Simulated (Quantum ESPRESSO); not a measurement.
Dielectric-response calculation of LaAlO3 (R-3c, 10 atoms in the cell) at several settings

```xyz
10
Lattice="2.6506 -1.5303 4.3139 0.0000 3.0606 4.3139 -2.6506 -1.5303 4.3139" Properties=species:S:1:pos:R:3 pbc="T T T"
La     0.0000     0.0000     3.2355
La     0.0000     0.0000     9.7064
Al     0.0000     0.0000     0.0000
Al     0.0000     0.0000     6.4709
O      0.1682    -1.5303     7.5494
O     -0.1682     1.5303     5.3924
O      1.2412     0.9108     7.5494
O     -1.2412    -0.9108     5.3924
O     -1.4094     0.6195     7.5494
O      1.4094    -0.6195     5.3924
```

Base: revPBE, GBRV 1.5 ultrasoft (PBE) pseudopotentials (Quantum ESPRESSO). Its settings: ecutwfc = 40 Ry; ecutrho = 200 Ry; occupations = fixed; input_dft = revpbe; potentials = {La: la_pbe_v1.uspp.F.UPF, Al: al_pbe_v1.uspp.F.UPF, O: o_pbe_v1.2.uspp.F.UPF}; K_POINTS = automatic 4 4 4 0 0 0; nbnd = 38; conv_thr = 1e-11 Ry. Starting volume 10.50 Å³ per atom.

Each line gives the change from the base single point and the result:

- ph.x.tr2_ph: default → 1e-14; ph.x.trans: default → false; ph.x.epsil: default → true; ph.x.zeu: default → true: ε∞ at this k-point mesh, which may be far from converged in small-gap cells (xx, yy, zz) 4.73, 4.73, 4.67; Born charges at this mesh (mean of the diagonal, e) La 4.47, La 4.47, Al 2.94, Al 2.94, O -2.47, O -2.47, O -2.47, O -2.47, O -2.47, O -2.47.
- K_POINTS: automatic 4 4 4 0 0 0 → automatic 2 2 2 0 0 0; ph.x.tr2_ph: default → 1e-14; ph.x.trans: default → false; ph.x.epsil: default → true; ph.x.zeu: default → true: pressure 17.55 GPa; largest force (vector length) 0.121 eV/Å; ε∞ at this k-point mesh, which may be far from converged in small-gap cells (xx, yy, zz) 5.38, 5.38, 5.35; Born charges at this mesh (mean of the diagonal, e) La 4.53, La 4.53, Al 3.15, Al 3.15, O -2.56, O -2.56, O -2.56, O -2.56, O -2.56, O -2.56.
- K_POINTS: automatic 4 4 4 0 0 0 → automatic 3 3 3 0 0 0; ph.x.tr2_ph: default → 1e-14; ph.x.trans: default → false; ph.x.epsil: default → true; ph.x.zeu: default → true: pressure 16.40 GPa; largest force (vector length) 0.006 eV/Å; ε∞ at this k-point mesh, which may be far from converged in small-gap cells (xx, yy, zz) 4.80, 4.80, 4.75; Born charges at this mesh (mean of the diagonal, e) La 4.47, La 4.47, Al 2.96, Al 2.96, O -2.48, O -2.48, O -2.48, O -2.48, O -2.48, O -2.48.

The starting cell comes from a database of computed structures (which also holds hypothetical and non-ambient phases and stackings), without a prior relaxation at this level. Its lattice was rescaled by a random factor within 2.5 % of one. In the base run, with a pressure of about 16 GPa the cell is away from its equilibrium volume at this level.

The response belongs to this unrelaxed cell; no phonon frequencies were computed. The Born charges are given after correction by the acoustic sum rule, which makes them add up to zero over the cell and shifts them most on the coarsest mesh.
